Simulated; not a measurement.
A junction of AlAs and GaP (zinc blende or diamond type) with the (110) plane, the lattice of GaP, plain interfaces has a valence offset of -0.21 eV and a conduction offset of +0.66 eV (GaP less AlAs; cell of 7/7 layers).

Plane-wave PAW runs of the program at 420 eV without spin–orbit coupling: superlattices relaxed at PBE give the line-up of the potential, and HSE06 the edges of the strained bulks, on coarser meshes and at the points of PBE's edges. Conduction edges are the lowest valleys, and lattices are PBE's, which mostly lie over measured ones. Materials are held in the type named, stable or not, and perovskites are cubic and untilted by symmetry.

The pair is picked from cases where an offset moves by 0.05 eV or more; larger jumps than 0.2 eV per 1 % of strain, or 0.6 eV, are left out as doubtful line-ups.

### Question
How do they change on going to the (111) plane (cell of 4/5 layers)?

### Answer
The valence offset stays within 0.05 eV, at -0.19 eV, and the conduction offset moves by -0.23 eV to +0.43 eV.
